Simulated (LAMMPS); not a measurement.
Atomistic model of a symmetric tilt boundary about [001] in Ni (fcc), boundary plane (210) of one grain on (2-10) of the other.

Level of theory: classical force field (static), pair style eam, the elements' _u3.eam files (universal-3 set of Foiles, Baskes and Daw); code LAMMPS.

```json
{
  "boundary energy (lowest found)": "1.37 J/m²",
  "excess_volume": "0.41 Å",
  "Σ": "5",
  "rotation_about_the_axis": "53.13 °",
  "disorientation (full cubic symmetry)": "36.87 °",
  "largest_excess_energy_of_an_atom": "0.36 eV",
  "lattice constant at 0 K": "3.520 Å",
  "cost": "very roughly 16 core-seconds"
}
```

Potential: the _u3.eam files of the LAMMPS distribution; the Cu file's header cites Foiles et al, Phys Rev B, 33, 7983 (1986).
